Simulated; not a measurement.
For Si (P6₃/mmc, No. 194, 4 atoms in the cell; start mp-165; another form than the element's usual one), PBE-D3(BJ) (PAW) gives:

| Item | Result |
|---|---|
| lattice constant a | 3.815 Å |
| c axis length | 6.313 Å |

Q: What does r²SCAN0 (plane waves, PAW) give for the same quantities?

A: 
- lattice constant a: 3.820 Å (goes up by 0.1 %)
- lattice parameter c: 6.317 Å (rises by 0.1 %)

Changes are worked out from the printed values.

Unless a cell is named, each level is at its own relaxed cell (PBE-D3(BJ) 19.90, r²SCAN0 19.96 Å³/atom).

Caveats: the relaxation could not lower the start's symmetry, so the cell can be a saddle point above a distorted one (PBE-D3(BJ), r²SCAN0). The program's density-functional and Hartree–Fock values are scalar-relativistic unless marked +SOC, with PAW data made under PBE.

A start named mp-… is a Materials Project structure, which need not be a measured phase.
